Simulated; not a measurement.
Where the default PAW files enter, the runs use the earlier of the program's two default sets.

By PBEsol, the system below comes out a metal.

A figure of merit of an interconnect metal is its ballistic conductance per area.

```yaml
crystal:
  lattice:
    - [2.58283, 0.00000, 0.00000]
    - [-0.86094, 2.43512, 0.00000]
    - [0.86094, 1.21756, 2.10888]
  atoms:
    - { symbol: V, position: [0.00000, 0.00000, 0.00000] }
```

Space group of this cell: Im-3m, bcc (W type). The cell is taken as given; by PBEsol its mean pressure is -4.5 GPa.

The current flows along the normal of the first two printed cell vectors, the (110) plane of the conventional cell. No spin-orbit coupling; the value is a mean over 0.1 eV about the Fermi level.

Predict the ballistic conductance per area from the program with PBEsol.

2.1 × 10¹⁵ S/m² for both spins.
